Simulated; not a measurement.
Consider a (10-10) superlattice of 5 layers of GaP and 5 of MgS (both in the wurtzite type), in-plane lattice that of GaP; the cell holds Ga10P10Mg10S10 (GaP and MgS held in this type, which need not be the stable form). Offsets are the edge of MgS less that of GaP.

Values marked by level come from PBE (plane waves to 420 eV, PAW); r2SCAN (plane waves to 500 eV, PAW); HSE06 (plane waves to 420 eV, PAW). Geometries and values that name no level are of the first. No spin–orbit coupling; PBE gaps are too small against experiment. Its k-point mesh 6×4×1, Fermi–Dirac width 0.01 eV. HSE06 ran on meshes of its own (5×3×3); its edges and gaps are taken over the mesh and over extra points off it, mostly where PBE has its edges.

Problem. Predict its period, gap and band alignment.

Solution. The period is 34.95 Å and the in-plane lattice vector comes out as 3.882 Å. The strain of bulk MgS held on this lattice, in plane and along the normal comes out as -4.26 and -1.49 %, then +2.97 % and the PBE gap of the superlattice over the mesh and listed points off it is 1.55 eV. The r2SCAN gap of the superlattice over the mesh and listed points off it comes out as 1.88 eV and the valence offset, MgS less GaP (PBE) comes out as -1.75 eV. The valence offset, MgS less GaP (HSE06 edges on the PBE line-up) is -2.06 eV.
